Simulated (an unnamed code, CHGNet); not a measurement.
For 1T (CdI2-type) CaI₂, the machine-learned potential CHGNet-r²SCAN (trained on r²SCAN data) gives:

```
Quantity                          Value
------------------------------  -------
equilibrium lattice constant a  4.612 Å
c axis length                   7.157 Å
```

Q: What does HSE06 (PAW; the unnamed code) give for the same quantities?

A: 
- lattice constant a: 4.538 Å (decreases by 1.6 %)
- lattice parameter c: 7.674 Å (rises by 7.2 %)

Changes are worked out from the printed values.

Unless a cell is named, each level is at its own relaxed cell (CHGNet-r²SCAN 43.95, HSE06 45.62 Å³/atom).

Caveats: the cell comes from a level without a dispersion term, which matters for the spacing of layers, chains or molecules (HSE06). The unnamed code's density-functional and Hartree–Fock values are scalar-relativistic unless marked +SOC, with PAW data made under PBE.
